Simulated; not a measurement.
```
CELL_PARAMETERS angstrom
      2.96878     0.00000     0.00000
     -1.48439     2.57104     0.00000
      0.00000     0.00000     5.04097
ATOMIC_POSITIONS crystal
  Ga 0.00000 0.00000 0.00000
  Ga 0.00000 0.00000 0.50000
  N  0.33333 0.66667 0.25000
  N  0.66667 0.33333 0.75000
```

Question: This NiAs-type GaN cell was relaxed with PBEsol. Does r2SCAN give it a band gap or make it a metal?

Answer: Yes, about 1.88 eV on the k mesh, so it isn't safe to treat it as a metal.

Spin-orbit coupling is left out.

GaN (P6_3/mmc) is not the form stable at room temperature and pressure; it is a metastable, high-pressure, high- or low-temperature or hypothetical form.
